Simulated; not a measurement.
## (Pb,Sn)Se: Pb7SnSe8

A 32-atom cell of (Pb,Sn)Se started in the rock salt structure, site fractions Pb 0.875, Sn 0.125, short-range order -0.05 among the nearest mixed sites (0 is random, a negative value favours unlike neighbours), space group Fmmm at the end, an ordered arrangement that its symmetry holds.

The mixing enthalpy is taken against the end members in the rock salt type (which need not be the stable form of SnSe), relaxed in the same cell and mesh, with SnSe held in the symmetric form, which may not be a minimum.

These are PBE (plane waves to 420 eV, PAW) values and carry that method's errors. No spin–orbit coupling; with elements this heavy it can move edges by tenths of an eV. Its k-point mesh 3×3×3, Fermi–Dirac width 0.01 eV.

- volume per atom = 29.79 Å³
- Pb–Se bonds (within 1.22 times the sum of covalent radii) = 3.105 Å on average, from 3.094 to 3.141 (84)
- Se–Sn bonds (within 1.22 times the sum of covalent radii) = 3.063 Å on average, from 3.059 to 3.066 (12)
- mixing enthalpy per site of the mixed sublattice = 3 meV
- departure of the mean lattice parameter from Vegard's line = under 0.15 %, inside the noise of the relaxations
- PBE gap over the mesh and listed points off it = 0.18 eV

```yaml
crystal:
  lattice:
    - [-6.20046, 6.20046, 6.20003]
    - [6.20046, -6.20046, 6.20003]
    - [6.19961, 6.19961, -6.20003]
  atoms:
    - { symbol: Pb, position: [0.99970, 0.25027, 0.74997] }
    - { symbol: Pb, position: [0.99973, 0.50027, 0.50000] }
    - { symbol: Sn, position: [0.99966, 0.74966, 0.24931] }
    - { symbol: Pb, position: [0.24973, 0.99973, 0.74946] }
    - { symbol: Pb, position: [0.99974, 0.99921, 0.00000] }
    - { symbol: Pb, position: [0.25027, 0.24973, 0.50000] }
    - { symbol: Pb, position: [0.24973, 0.50030, 0.25003] }
    - { symbol: Pb, position: [0.50027, 0.74970, 0.74997] }
    - { symbol: Pb, position: [0.24921, 0.74974, 0.00000] }
    - { symbol: Pb, position: [0.49973, 0.00027, 0.50000] }
    - { symbol: Pb, position: [0.50027, 0.25027, 0.25054] }
    - { symbol: Sn, position: [0.75034, 0.50034, 0.75069] }
    - { symbol: Pb, position: [0.50079, 0.50026, 0.00000] }
    - { symbol: Pb, position: [0.75027, 0.74973, 0.50000] }
    - { symbol: Pb, position: [0.75030, 0.99973, 0.25003] }
    - { symbol: Pb, position: [0.75026, 0.25079, 0.00000] }
    - { symbol: Se, position: [0.50001, 0.75001, 0.25001] }
    - { symbol: Se, position: [0.50000, 0.00000, 0.00000] }
    - { symbol: Se, position: [0.50304, 0.25304, 0.75003] }
    - { symbol: Se, position: [0.75302, 0.50302, 0.24997] }
    - { symbol: Se, position: [0.50307, 0.50001, 0.50308] }
    - { symbol: Se, position: [0.75295, 0.74705, 0.00000] }
    - { symbol: Se, position: [0.74999, 0.99999, 0.74999] }
    - { symbol: Se, position: [0.00001, 0.25001, 0.25001] }
    - { symbol: Se, position: [0.75001, 0.25307, 0.50308] }
    - { symbol: Se, position: [0.99705, 0.50295, 0.00000] }
    - { symbol: Se, position: [0.99698, 0.74698, 0.75003] }
    - { symbol: Se, position: [0.24696, 0.99696, 0.24997] }
    - { symbol: Se, position: [0.99999, 0.99693, 0.49692] }
    - { symbol: Se, position: [0.25000, 0.25000, 0.00000] }
    - { symbol: Se, position: [0.24999, 0.49999, 0.74999] }
    - { symbol: Se, position: [0.24693, 0.74999, 0.49692] }
```
